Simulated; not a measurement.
**PbTe under a change: biaxial strain −0.14 %, plane normal [110], relaxed out of plane**

The reference is PbTe in the rock salt structure (space group Fm-3m, No. 225; a = 6.5694 Å). Axes: x, y, z lie along the cube axes.

Modification: biaxial strain −0.14 %, plane normal [110], relaxed out of plane (Cartesian); in-plane vectors clamped, the third vector and the atoms free.

All numbers come from DFT with PBE, PAW potentials and a 420 eV plane-wave cutoff, no spin-orbit coupling, earlier PAW set. Settings: 9×9×9 k-points, 0.05 eV Fermi–Dirac smearing.

The volume per atom drops by 0.065 Å³ (35.44 Å³ → 35.37 Å³) and the space group becomes Immm (No. 71) (base: Fm-3m (No. 225)). The shortest interatomic distance falls by 0.005 Å to 3.280 Å and the energy is nearly the same. The pressure (mean of the normal stresses, compression positive) goes from zero to 0.07 GPa and the band gap falls by 0.01 eV to 0.82 eV. The gap character comes out as indirect, S → R and the smallest direct gap is still 0.83 eV. The electron mass is still 0.31 mₑ along k, 0.11 mₑ across (at L) and the hole mass goes from 0.50 mₑ along k, 0.092 mₑ across (at L) to 0.50 mₑ along k, 0.091 mₑ across (at L). The valley order (the lowest conduction-band minima on the path, energy above the VBM, named in the base's zone) goes from L along ⟨111⟩ 0.83 eV; a point along ⟨110⟩, about 0.5 Å⁻¹ from Γ 1.37 eV; a point along ⟨100⟩, about 0.3 Å⁻¹ from Γ 1.81 eV to L along [1-1-1] 0.82 eV; L along [111] 0.83 eV; a point along [1-10], about 0.5 Å⁻¹ from Γ 1.35 eV; a point along [110], about 0.5 Å⁻¹ from Γ 1.37 eV and the out-of-plane strain is +0.10 %.

Final structure (turned so that z lies along the plane normal):

```
CELL_PARAMETERS angstrom
      4.63876     0.00000     0.00000
      0.00000     6.56020     0.00000
      2.31938     3.28010     2.32488
ATOMIC_POSITIONS crystal
  Te 0.00000 0.00000 0.00000
  Pb 0.00000 0.50000 0.00000
```

With Pb and Te present, leaving out spin-orbit coupling can change the band edges. Effective masses come from finite differences of ±0.01 Å⁻¹. Along k means along the line from Γ to the band edge. Whether these cells are dynamically stable was not tested. k-point labels follow each cell's own Brillouin zone.
